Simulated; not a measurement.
Worked sum: formation energy of ZrB2 (P6/mmm) from the elements

Consider the formation energy of ZrB2 (P6/mmm) from the elements. Reaction: 2 B (R-3m) + Zr (hcp) → ZrB2 (P6/mmm). A negative value means that the right-hand side lies lower. The value is per atom of the solid.

ZrB2 (P6/mmm), 3 atoms in the cell. Conventional cell: a = b = 3.1706 Å, c = 3.5434 Å, α = β = 90.00°, γ = 120.00°.

The program with PAW potentials; structures come from PBE relaxations, nuclei static, no net charge. The program runs with its PAW set soft_1. Other levels take these structures. The lattices are those relaxed with PBE, so at other levels the solids can be strained, which adds to the spread. A dispersion term (D3(BJ), or D4 for r2SCAN) was computed beside these levels and is taken off wherever the name lacks it. Space groups of crystals are read within 0.01 Å.

Total energies of the cells in eV, at zero smearing width. They compare only within one column; the weights balance every element.

```csv
cell,atoms,weight,PBE,LDA
ZrB2 (P6/mmm),3,+6,-4498.74794,-4380.25909
B (R-3m),12,−1,-1870.99274,-1797.21912
Zr (hcp),2,−3,-8367.72066,-8154.89940
```

PBE: 6 × (-4498.74794) − (-1870.99274) − 3 × (-8367.72066) = -18.333 eV; dividing by 18 atoms gives -1.02 eV/atom.

LDA: 6 × (-4380.25909) − (-1797.21912) − 3 × (-8154.89940) = -19.637 eV; dividing by 18 atoms gives -1.09 eV/atom.

What follows from the PBE value: A formula unit of ZrB2 has 3 atoms, so it forms with -1.0185 × 3 = -3.055 eV, or -294.8 kJ/mol at 96.485 kJ/mol per eV.
